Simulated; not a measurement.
By hand: formation energy of LaN (rock salt, Fm-3m) from the elements

We look at the formation energy of LaN (rock salt, Fm-3m) from the elements. Reaction: La (P6₃/mmc) + 1/2 N2 (gas) → LaN (rock salt). Negative: the products are lower in energy. The value is per atom of the solid.

LaN (rock salt, Fm-3m), 6 atoms in the cell. Conventional cell: a = 5.3105 Å, b = 5.3105 Å, c = 5.3105 Å, α = 90.00°, β = 90.00°, γ = 90.00°.

Method: PAW, neutral cells at 0 K with nuclei at rest, on structures from PBE. The program runs with its default PAW set. Other levels take these structures, unless marked own geometry. The lattices are those relaxed with PBE, so at other levels the solids can be strained, which adds to the spread. A dispersion term (D3(BJ), or D4 for r2SCAN) was computed beside these levels and is taken off wherever the name lacks it. The PAW files were made for PBE and serve at the other functionals too. Space groups of crystals are read within 0.01 Å. The runs are scalar-relativistic, without spin-orbit coupling.

Total energies of the cells in eV, at zero smearing width. They compare only within one column; the weights balance every element.

| cell | atoms | weight | r2SCAN (own geometry) | LDA |
|---|---|---|---|---|
| LaN (rock salt) | 6 | +4/3 | -19957.58248 | -19358.18178 |
| La (P6₃/mmc) | 4 | −1 | -25058.70961 | -24304.35445 |
| N2 (gas) | 2 | −2 | -769.62400 | -747.14618 |

r2SCAN (own geometry): 4/3 × (-19957.58248) − (-25058.70961) − 2 × (-769.62400) = -12.152 eV; dividing by 8 atoms gives -1.52 eV/atom.

LDA: 4/3 × (-19358.18178) − (-24304.35445) − 2 × (-747.14618) = -12.262 eV; dividing by 8 atoms gives -1.53 eV/atom.

What follows from the r2SCAN (own geometry) value: A formula unit of LaN has 2 atoms, so it forms with -1.5190 × 2 = -3.038 eV, or -293.1 kJ/mol at 96.485 kJ/mol per eV.
